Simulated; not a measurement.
The parent structure is HfSi2 (space group Cmcm, No. 63; a = 3.6825 Å, b = 14.5985 Å, c = 3.6583 Å).

Structures relaxed with PBE (plane waves to 420 eV, PAW, no spin-orbit coupling), earlier PAW set.

Base:

Simulated powder pattern, Cu Kα, λ = 1.54184 Å (kinematic, ideal powder, no thermal factors, no anomalous dispersion; the 8 strongest lines at most, above 2 %, up to 2θ = 90°):

| 2θ (°) | I/Imax (%) | hkl |
|---|---|---|
| 24.39 | 27 | (040) |
| 24.94 | 43 | (110) |
| 27.27 | 66 | (021) |
| 35.12 | 24 | (111) |
| 39.35 | 100 | (131) |
| 39.38 | 32 | (150) |
| 44.73 | 19 | (061) |
| 57.43 | 18 | (221) |

It is then changed as follows: Ru takes the place of Si on all its sites; the structure is relaxed again.

### Question
Predict the new powder pattern.

### Answer

Simulated powder pattern, Cu Kα, λ = 1.54184 Å (kinematic, ideal powder, no thermal factors, no anomalous dispersion; the 8 strongest lines at most, above 2 %, up to 2θ = 90°):

```tsv
2θ (°)	I/Imax (%)	hkl
38.98	100	(131)
43.31	17	(060)
43.82	18	(002)
48.68	13	(200)
63.30	11	(062)
76.54	12	(191)
77.26	13	(133)
84.38	11	(331)
```

The indices refer to each structure's own conventional cell; one index is shown for lines that coincide.

No phonon test of stability was made. As relaxed here, HfRu2 is a hypothetical phase, not in the database extracts checked. The final runs are not spin-polarised. HfRu2 changed shape or symmetry markedly on relaxing and may have left the parent's structure type.

The program is an electronic-structure code.
